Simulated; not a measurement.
CaO under load (space group R-3m), r2SCAN, rigid bands. Condition of this run: biaxial stress in (111) of 4.4 GPa (compression positive) (the target of the relaxation). Band gap 4.15 eV, N_c = 3.75e19 cm⁻³ and N_v = 9.42e19 cm⁻³ at 300 K, conductivity masses of 0.558 mₑ (electrons) and 1.40 mₑ (holes). Take k_BT = 0.02585 eV.

Question: Find the intrinsic carrier density and the intrinsic Fermi level.

Answer: n_i = √(N_c N_v) exp(−E_g/2k_BT) = 8.2e-16 cm⁻³. The level lies (k_BT/2) ln(N_v/N_c) = 12 meV from mid-gap (positive towards the conduction band). Each 0.1 eV added to the gap lowers n_i by a factor of 6.9.

Question: A film of it is 3 nm thick. Estimate the confinement energies in an infinite well.

Answer: ħ²π²/(2m t²) = 0.376 eV·nm²/(m/mₑ × t²) gives 74.9 meV for electrons and 29.8 meV for holes, so the gap would widen to about 4.25 eV. Finite barriers and nonparabolic bands lower this, and with several valleys or bands the heaviest mass along the normal sets the lowest level, not this average.

Question: What thermal injection velocity √(2k_BT/πm) limits a ballistic channel?

Answer: 7.20e6 cm/s for electrons and 4.55e6 cm/s for holes, a ratio of √(m_h/m_e) = 1.58, for dilute carriers.

Rigid bands with the computed gap; masses take one relaxation time for all states. Spin-orbit coupling is left out; where it splits the top of the valence band, N_v and the p-type Seebeck coefficient come out somewhat high without it. Geometry: cell and atoms relaxed with PBEsol.
